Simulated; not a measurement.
The reference is SiC in the zinc blende structure (space group F-43m, No. 216).

```yaml
crystal:
  lattice:
    - [0.00000, 2.18988, 2.18988]
    - [2.18988, 0.00000, 2.18988]
    - [2.18988, 2.18988, 0.00000]
  atoms:
    - { symbol: Si, position: [0.00000, 0.00000, 0.00000] }
    - { symbol: C, position: [0.25000, 0.25000, 0.25000] }
```

Cartesian axes are those of the cell as printed.

Level of theory: plane-wave PAW DFT at the PBE level (unnamed code 420 eV), no spin-orbit coupling.

Strains are applied to the cell and any free atomic positions relax.

One change was made to it. Results:

| quantity | base | after |
|---|---|---|
| pressure (mean of the normal stresses, compression positive) | 0.00 GPa | -5.04 GPa |
| smallest direct gap | 4.53 eV | 4.48 eV |
| band gap | 1.37 eV | 1.27 eV |
| energy relative to the base (free energy F) | 0 meV/atom | +7.8 meV/atom |

### Question
Which change produced these results?
A. uniaxial strain ε_zz = −1.00 %
B. uniaxial strain ε_zz = +2.00 %
C. uniaxial strain ε_zz = +2.50 %
D. uniaxial strain ε_zz = −3.00 %

### Answer
C, uniaxial strain ε_zz = +2.50 %. For comparison, the energy relative to the base in the other runs: uniaxial strain ε_zz = +2.00 % gives +5.0 meV/atom; uniaxial strain ε_zz = −3.00 % gives +11 meV/atom; uniaxial strain ε_zz = −1.00 % gives +1.3 meV/atom.

Stability against distortions was not tested.
